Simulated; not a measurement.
Run on a (100) slab of CaO (cut from a parent of space group no. 225; 8 atoms in the cell): self-consistent single point.

Method: PBE (plane waves, PAW).

The change in words: vacuum of 20 angstrom (first run: 14 Å); efield.axis: default → 3; efield.dipole_correction: default → true. Reference geometry:
```yaml
crystal:
  lattice:
    - [3.41139, 0.00000, 0.00000]
    - [-3.41139, 3.41139, 0.00000]
    - [0.00000, 0.00000, 21.23662]
  atoms:
    - { symbol: Ca, position: [0.00000, 0.00000, 0.44321] }
    - { symbol: Ca, position: [0.00000, 0.50000, 0.32962] }
    - { symbol: Ca, position: [0.00000, 0.00000, 0.67038] }
    - { symbol: Ca, position: [0.00000, 0.50000, 0.55679] }
    - { symbol: O, position: [0.00000, 0.00000, 0.32962] }
    - { symbol: O, position: [0.00000, 0.50000, 0.44321] }
    - { symbol: O, position: [0.00000, 0.00000, 0.55679] }
    - { symbol: O, position: [0.00000, 0.50000, 0.67038] }
```

Reference input (self-consistent single point, DFT, PBE, plane waves, default PAW files): basis.ecutwfc = 420 eV; kpoints.mp_grid.grid = 9 9 1; hamiltonian.xc = pbe; hamiltonian.pseudopotentials = {kind: paw} (the program's default PAW files); scf.occupations.method = fermi_dirac; scf.occupations.width = 0.02 eV. This run's input differs from it in these lines:

Input:
```diff
@@ -5,12 +5,12 @@
     - [-3.411387, 3.411387, 0.000000]
-    - [0.000000, 0.000000, 21.236617]
+    - [0.000000, 0.000000, 27.236632]
   atoms:
-    - { symbol: Ca, position_ang: [0.000000, 0.000000, 9.412217] }
-    - { symbol: Ca, position_ang: [-1.705693, 1.705693, 6.999992] }
-    - { symbol: Ca, position_ang: [0.000000, 0.000000, 14.236625] }
-    - { symbol: Ca, position_ang: [-1.705693, 1.705693, 11.824400] }
-    - { symbol: O, position_ang: [0.000000, 0.000000, 6.999992] }
-    - { symbol: O, position_ang: [-1.705693, 1.705693, 9.412217] }
-    - { symbol: O, position_ang: [0.000000, 0.000000, 11.824400] }
-    - { symbol: O, position_ang: [-1.705693, 1.705693, 14.236625] }
+    - { symbol: Ca, position_ang: [0.000000, 0.000000, 12.412223] }
+    - { symbol: Ca, position_ang: [-1.705693, 1.705693, 10.000011] }
+    - { symbol: Ca, position_ang: [0.000000, 0.000000, 17.236621] }
+    - { symbol: Ca, position_ang: [-1.705693, 1.705693, 14.824409] }
+    - { symbol: O, position_ang: [0.000000, 0.000000, 10.000011] }
+    - { symbol: O, position_ang: [-1.705693, 1.705693, 12.412223] }
+    - { symbol: O, position_ang: [0.000000, 0.000000, 14.824409] }
+    - { symbol: O, position_ang: [-1.705693, 1.705693, 17.236621] }
 basis:
@@ -24,2 +24,5 @@
     kind: paw
+efield:
+  axis: 3
+  dipole_correction: true
 scf:
@@ -31,3 +34,2 @@
   eigenvalues: true
-  stress: true
```

The program printed (abridged):

```
SCF iter   1: F=—  HF=-9549.946090 eV  |F-HF|=—  |Δ(HF+E_count)|=         —  Δρ=7.89e-4  dr2=2.91e-3  ethr=1.77e-3  p=0.000 e·Å  D=1.95e-13 V/Å  ΔV_dip=-0.00 eV  dr2_dipole=2.44e-10  V_vac-E_F(+/−)=2.66/2.66 eV  ⟨swp⟩=14.5  Hψ=3556  notcnv=0  defer=1
all-band conjugate gradients solve this SCF's bands
efield: sawtooth ramp at fractional position 0.9500 (placed from the atoms, in the widest stretch of the axis that holds none …
   [... lines left out ...]
SCF iter   6: F=—  HF=-9549.948199 eV  |F-HF|=—  |Δ(HF+E_count)|=   1.14e-6  Δρ=1.08e-5  dr2=2.70e-7  ethr=5.23e-9  p=0.000 e·Å  D=2.01e-7 V/Å  ΔV_dip=-0.00 eV  dr2_dipole=4.22e-13  V_vac-E_F(+/−)=2.63/2.63 eV  ⟨swp⟩=2.0  Hψ=831  notcnv=0  defer=44
SCF iter   7: F=-9549.948199 eV  HF=-9549.948199 eV  |F-HF|=1.16e-7  |Δ(HF+E_count)|=   4.35e-7  Δρ=2.16e-6  dr2=1.31e-8  ethr=1.56e-10  p=-0.000 e·Å  D=-3.80e-7 V/Å  ΔV_dip=0.00 eV  dr2_dipole=2.02e-12  V_vac-E_F(+/−)=2.63/2.63 eV  ⟨swp⟩=14.7  [...]
SCF 1 converged in 7 iterations: F = -9549.948199 eV  dr2 = 1.31e-8
Free energy (F): -9549.948199 eV
Internal energy: -9549.948199 eV  (E = F + TS)
E sigma→0 (E₀):  -9549.948199 eV
Fermi energy:    1.563208 eV
Dipole field:    D = 0.000001 V/Å  (p = 0.000002 e·Å, saw-weighted, corrected)
Work function:   Φ+ = 2.6298 eV   Φ− = 2.6298 eV
Levels:          The Fermi level and band energies are counted from a zero that moves with the ramp; work functions are not
--- Forces (eV/Å), atoms counted from 1 ---
  atom   1  Ca    -0.00000000     0.00000000    -0.11443580
  atom   2  Ca    -0.00000000     0.00000000     0.02994863
  atom   3  Ca    -0.00000000     0.00000000    -0.02994658
  atom   4  Ca    -0.00000000     0.00000000     0.11444060
  atom   5  O      0.00000000     0.00000000     0.19528071
  atom   6  O      0.00000000    -0.00000000    -0.15928098
  atom   7  O      0.00000000     0.00000000     0.15927635
  atom   8  O      0.00000000     0.00000000    -0.19528579
```

The run converged in 7 iterations. Against the reference run the free energy hardly moves (within 1 meV/atom), the largest force stays at 0.195 eV/Å and the gap on the mesh goes from 2.918 to 2.937 eV. The printed work function is counted from a Fermi level that the program places near the middle of this gap, so it is neither the slab's ionisation energy nor a material constant.

The starting cell has typed, rounded lattice constants, without a prior relaxation at this level. The slab is cut from that crystal, and its faces are unrelaxed. Its lattice was rescaled by up to half a per cent. Spin polarisation is off, as suits this closed-shell, stoichiometric slab; a gap of a slab can lie between surface states.
